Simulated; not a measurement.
# SrTe: strain along the normal

SrTe (rock salt, Fm-3m, 36.046 Å³/atom at rest) under an equal strain ε in the (001) plane with the normal axis free, as in a coherent film. PBEsol in a plane-wave DFT program (PAW, default set), 420 eV, 9×9×9 Γ-centred mesh, Fermi-Dirac smearing 0.05 eV; ions are relaxed within the symmetry of each cell.

Here s stands for strain and y for normal strain.

| strain (%) | normal strain (%) |
|---|---|
| -1.50 | 0.36 |
| -1.00 | 0.24 |
| -0.50 | 0.12 |
| 0.00 | 0.00 |
| 0.50 | -0.12 |
| 1.00 | -0.24 |
| 1.50 | -0.36 |
| 3.00 | ? |

Taking a straight line for y over the 7 complete rows: Means: s 0, y 0.000. About the means, the sum of products is -1.6800 and the sum of squares of s is 7.0000; the slope is their ratio. Least squares gives y = 0.000 - 0.2400·s. Residuals (row less fit): 0.000, 0.000, 0.000, 0.000, 0.000, 0.000, 0.000; standard error 0.000 (degrees of freedom: 5). The slope, -0.24 ± 0.00, is the elastic response of the normal axis, −2C12/C11 for this plane.

Problem. Estimate the missing y (s = 3.00); what did the run itself give?

Solution. y = 0.000 - 0.2400 × 3.0 = -0.720%. The calculation gives -0.72%, which the fit meets to the printed digits. The row lies outside the fitted rows, so this is an extrapolation. The fitted rows scatter only by rounding.

Rows are the converged runs of the series near zero and its far end; series whose fitted rows scatter by over a few per cent of the range, as at a crossing or softening among them, aren't shown in this form. Most that stay on the fit to the last digits aren't either.
